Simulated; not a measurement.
# What Ru on a C site, symmetric start does to SiC

Base system: a 16-atom supercell of SiC in the wurtzite structure (space group P6_3mc, No. 186; a = 3.0753 Å, c = 5.0482 Å) at its relaxed geometry.

Now apply this change: one C atom is replaced by Ru, atoms relaxed at fixed cell.

Calculations: r2SCAN, scalar-relativistic without spin-orbit coupling. k-mesh 7×7×7 (Γ-centred); smearing 0.01 eV (Fermi–Dirac).

* **Pressure**: 15.1 GPa (base 0.0 GPa)
* **Energy gained by relaxation**: 6.72 eV
* **Largest displacement of a host atom from its site in the perfect cell**: 1.07 Å
* **Shift of the substituted atom off its lattice site**: 0.35 Å

Final structure:

```
CELL_PARAMETERS angstrom
      6.15061     0.00000     0.00000
     -3.07531     5.32659     0.00000
      3.07531     5.32659     5.04816
ATOMIC_POSITIONS crystal
  Si 0.13939 0.97272 0.19394
  Si 0.35471 0.68711 0.98048
  Si 0.85193 0.18433 0.98048
  Si 0.85193 0.68711 0.98048
  Si 0.67118 0.86520 0.48181
  Si 0.67118 0.32417 0.48181
  Si 0.21221 0.86520 0.48181
  Si 0.18456 0.35123 0.48210
  Ru 0.65589 0.48922 0.67745
  C  0.72679 0.05821 0.61037
  C  0.22105 0.55246 0.61037
  C  0.22105 0.05821 0.61037
  C  0.05344 0.23124 0.10766
  C  0.05344 0.71454 0.10766
  C  0.57013 0.23124 0.10766
  C  0.55952 0.72619 0.10715
```

The magnetic state is the one reached from the starting moments; the real material's order can differ, and small cells can't hold many antiferromagnetic ones. In so small a cell the defect repeats every few ångströms: this is an ordered compound, not a dilute defect. The defect started on the symmetric site and kept its symmetry, so it may sit on a saddle. Seeded moments were not kept for Ru on a C site. The defect cell is spin-polarised and ends with 0.0 μB.
